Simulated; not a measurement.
This concerns the formation energy of Na2S3 (Cmc2₁) from the elements. Reaction: 3 S (Fddd) + 2 Na (bcc) → Na2S3 (Cmc2₁). Negative: the products are lower in energy. The value is per atom of the solid.

Na2S3 (Cmc2₁), 10 atoms in the cell; this is a structure built by hand that this text hasn't matched to a measured one, k-point mesh 6×6×6 on the run's own vectors.
```yaml
crystal:
  lattice:
    - [3.41642, -4.46427, 0.00000]
    - [3.41642, 4.46427, 0.00000]
    - [0.00000, 0.00000, 6.62348]
  atoms:
    - { symbol: Na, position: [0.41680, 0.58320, 0.66408] }
    - { symbol: Na, position: [0.58320, 0.41680, 0.16408] }
    - { symbol: Na, position: [0.89067, 0.10933, 0.38857] }
    - { symbol: Na, position: [0.10933, 0.89067, 0.88857] }
    - { symbol: S, position: [0.39386, 0.09297, 0.50739] }
    - { symbol: S, position: [0.60614, 0.90703, 0.00739] }
    - { symbol: S, position: [0.90703, 0.60614, 0.50739] }
    - { symbol: S, position: [0.09297, 0.39386, 0.00739] }
    - { symbol: S, position: [0.79933, 0.20067, 0.82327] }
    - { symbol: S, position: [0.20067, 0.79933, 0.32327] }
```

S (Fddd), 32 atoms in the cell, k-point mesh 4×4×4 on the run's own vectors. Conventional cell: a = 10.3211 Å, b = 12.6924 Å, c = 24.3750 Å, α = 90.00°, β = 90.00°, γ = 90.00°.

Na (bcc, Im-3m), 1 atom in the cell, k-point mesh 20×20×20 on the run's own vectors. Conventional cell: a = b = c = 4.0833 Å, α = β = γ = 90.00°.

All numbers come from an electronic-structure code, plane waves with PAW, the program's default PAW set, cutoff 500 eV. The structures are at rest with PBE+D3(BJ); other levels are single points on them. Neutral cells; Fermi-Dirac smearing of at most 0.10 eV in the solids, energies taken to zero width. The lattices are those relaxed with PBE+D3(BJ), so at other levels the solids can be strained, which adds to the spread. Larger cells are relaxed from a start prepared with the learned potential CHGNet, on a coarser mesh till forces fall under 0.03 eV/Å, which some starts already meet. A dispersion term (D3(BJ), or D4 for r2SCAN) was computed beside these levels and is taken off wherever the name lacks it. No zero-point or thermal terms. No structure search was made; lower ones may exist.

Problem. Give the value at the level r2SCAN.

Solution. -0.80 eV/atom, for 3 S (Fddd) + 2 Na (bcc) → Na2S3 (Cmc2₁).

Problem. List the value at the remaining levels and say how far they part.

Solution. 
```tsv
Level	value (eV/atom)	less r2SCAN
r2SCAN+D4	-0.81	-0.01
```

The levels shown span only 0.01 eV/atom, too little to tell them apart.
